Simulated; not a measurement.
Input:

```
CdSe
1.0
   -0.09646     3.00496     3.00496
    3.00496    -0.09646     3.00496
    3.00496     3.00496    -0.09646
Cd Se
1 1
Direct
  0.00367   0.00367   0.00367
  0.74633   0.74633   0.74633
```

These are r2SCAN with spin-orbit coupling, rigid bands (plane waves, PAW) values and carry that method's errors. Condition of this run: uniaxial stress along [111] of 2 GPa (compression positive) (the target of the relaxation). Cell: cell and atoms relaxed with r2SCAN, then loaded as said.

Q: Predict the hole conductivity mass (n e² τ/σₓₓ) at 300 K and low doping, with x a cubic axis. Does it differ along [111]?

A: 0.48 mₑ from σₓₓ, and the same for y and z. The stress makes the holes strongly anisotropic, though: they are lighter along [111] and heavier across it.

Q: Predict the electron conductivity mass (n e² τ/σₓₓ) at 300 K and low doping, again along a cubic axis.

A: 0.105 mₑ.

Q: And the band gap?

A: 0.86 eV at this level; semilocal functionals usually fall short of the measured gap.

Rigid bands, one relaxation time for all states, no polarons.
